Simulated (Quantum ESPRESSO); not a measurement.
Quantum ESPRESSO 7.5, DFT, PBE, plane waves, PseudoDojo 0.5 standard norm-conserving PBE (local tails restored to the Coulomb form): Pt(111) slab of 3 layers, 1x1, atoms displaced, unrelaxed, 3 atoms. Basis and mesh were picked for this test and aren't claimed converged.

```yaml
cell: 2.77, 2.77, 20.53 Å; 90, 90, 60°
distance_to_the_nearest_atom: 2.67 to 2.77 Å
task: scf
k mesh: 6×6×1
ecutwfc: 84 Ry
ecutrho: 336 Ry
occupations: smearing
smearing: mv
degauss: 0.02 Ry
conv_thr: 3e-09 Ry
tprnfor: true
tstress: false
k-point pools (-nk): 8
diagonalization: david (default)
k-points computed: 20
bands: 32
electrons: 54
G-vectors of the density: 96191
FFT grid: 32×32×240
```

Settings of this run: mixing_mode = TF, mixing_beta = 0.2, mixing_ndim = 8; 8 ranks.

```tsv
SCF iteration	band solver's avg # of iterations (first pass)	estimated scf accuracy (Ry)
1	5.3	0.28693107
2	1.0	0.14008613
3	2.0	0.01602584
4	3.5	0.00395083
5	2.0	0.00191192
6	3.7	0.00016702
7	2.1	0.00007894
8	1.5	0.00006283
9	1.5	0.00004458
10	3.4	0.00002025
11	1.1	0.00001442
12	3.2	0.00000656
13	1.0	0.00000562
14	2.4	0.00000404
…	…	…
24	1.5	0.00000093
25	2.1	0.00000074
26	1.6	0.00000060
27	2.0	0.00000041
28	1.1	0.00000036
29	1.1	0.00000027
30	2.1	0.00000020
31	3.2	0.00000011
…	…	…
40	1.1	0.00000002
41	2.6	0.00000002
42	1.6	0.00000001
43	2.4	8.9E-09
44	1.5	7.5E-09
45	2.2	4.4E-09
46	1.2	3.7E-09
47	1.6	2.5E-09
```

It converged after 47 SCF iterations.

### Question
The cycle is slow. Which setting should be changed?

### Answer
This is not unique; one that fits is mixing_mode = plain (16 SCF iterations) or mixing_mode = local-TF (16 SCF iterations), all else kept. The other changes of this size gave: mixing_beta = 1 (30); mixing_beta = 0.7 (31); mixing_beta = 0.4 (38); mixing_beta = 0.1 (69). With more settings changed, the fewest of all runs of this system: mixing_mode = local-TF, mixing_beta = 0.7 (12). The first change moves the result by: energy equal as printed, forces (largest component) 0.54 meV/Å. Counts are of single runs.
